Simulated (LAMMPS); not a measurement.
An MD run on hot disordered C (diamond structure), 64 atoms, cooled from 5500 K to 300 K at 5e+13 K/s, at a fixed density of 1.8 g/cm³.

Computed with classical MD, pair style airebo 3.0 1 1, file CH.airebo; code LAMMPS.

| Quantity | Value |
|---|---|
| state found | glass |
| density | 1.80 g/cm³ (one sample) |
| volume per atom | 11.1 Å³ (one sample) |
| total energy per atom at 300 K (potential plus kinetic, no PV term) | -6.994 eV (one sample) |
| pressure at the imposed density | -13.4 GPa |
| first peak of g(r) | 1.46 Å, height 9.8 |
| coordination number | 2.94 (counted to 1.98 Å) |
| most common C-C-C angle | in the 3° bin centred on 121.5° (mean of all 120°) |
| glass transition from the energy curve (two-line fit) | about 3810 K |
| energy above the crystal at 0 K | 0.385 eV/atom |
| cost | about 18 core-minutes (a rough figure) |

Potential: file CH.airebo of the LAMMPS distribution; its header cites Stuart, Tutein and Harrison, J Chem Phys, 112, 6472-6486 (2000).

Caution: the crystal lost its order only once it was widened to this density. Caution: at ambient pressure real C sublimes or decomposes before or as it melts, so this liquid is the model's.
